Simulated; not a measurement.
F on the unreconstructed (101) (indexed on the two-atom tetragonal cell) surface of TiAl (top plane Al + Ti), one in a 1x1 cell, started at the site 'top Ti'

These are PBE (plane waves to 420 eV, PAW) values and carry that method's errors.

Slab: 9 atoms, 7.1 Å thick at the start under the adsorbate (thin: gaps and levels are the slab's own); k 10x6x1, smearing 0.1 eV, dipole-corrected; 4 atoms held, the rest relaxed; held to the start's symmetry, so lower structures may exist; no spin, no spin-orbit, no U, no dispersion correction.

The adsorption energy against ½ F2(g) is -4.28 eV and the work function of the top face comes out as 5.98 eV. The change of the work function is 1.68 eV, the shift of the top vacuum level against the bottom one, from its value on the clean slab, comes out as 1.70 eV and the energy released by relaxation from the guessed start (F about 2.2 Å above Ti) is 1.40 eV. The height of the binding atom over the mean height of the top host atoms (Ti and the lower Al) comes out as 1.797 Å, the nearest host atoms of the binding atom is Ti at 1.78 Å, then Al at 3.09 Å, and the host atoms bonded to the adsorbate at the end is Ti. The largest move of a host atom is 0.22 Å and the note comes out as the adsorbate left its starting site by 0.6 Å. The cost is around 2.1 core-minutes (rough).

A negative energy means that adsorption releases energy.
